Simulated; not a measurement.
A geometry from early in the relaxation of S on the 1x1 (111) surface of fcc Ni, ferromagnetic, one in a 2x2 cell, started at the site 'hollow Ni-Ni-Ni over Ni at depth 2.0 Å'.

```xyz
17
Lattice="4.9771 0.0000 0.0000 -2.4886 4.3103 0.0000 0.0000 0.0000 25.5000" Properties=species:S:1:pos:R:3 pbc="T T T"
Ni     0.0000     1.4368     9.7295
Ni    -1.2443     3.5920     9.7295
Ni     2.4886     1.4368     9.7295
Ni     1.2443     3.5920     9.7295
Ni     1.2443     0.7184    11.7361
Ni     0.0000     2.8736    11.7361
Ni     3.7329     0.7184    11.7361
Ni     2.4886     2.8736    11.7361
Ni    -0.0006     0.0003    13.7667
Ni    -1.2443     2.1545    13.7667
Ni     2.4892     0.0003    13.7667
Ni     1.2443     2.1552    13.7618
Ni    -0.0065     1.4330    15.7788
Ni    -1.2443     3.5920    15.7711
Ni     2.4950     1.4330    15.7788
Ni     1.2443     3.5994    15.7788
S      1.2443     2.1552    17.5118
```

Set-up: 17 atoms, 6.0 Å thick at the start under the adsorbate (thin: gaps and levels are the slab's own); mesh 7x7x1; 0.1 eV smearing; dipole correction on; one frame; symmetry of the start imposed; spin-polarised, no spin-orbit, no U, no dispersion correction.

Problem. Which of the free atoms feel forces over three tenths of the largest in PBE, and what are they? Held atoms (counted from 1): 1, 2, 3, 4, 5, 6, 7, 8.

Solution. 

```
atom  Fx (eV/Å)     Fy     Fz
----  ---------  -----  -----
S17        0.00   0.00  -1.77
Ni13       0.12   0.07   0.73
Ni15      -0.12   0.07   0.73
Ni16       0.00  -0.13   0.73
```
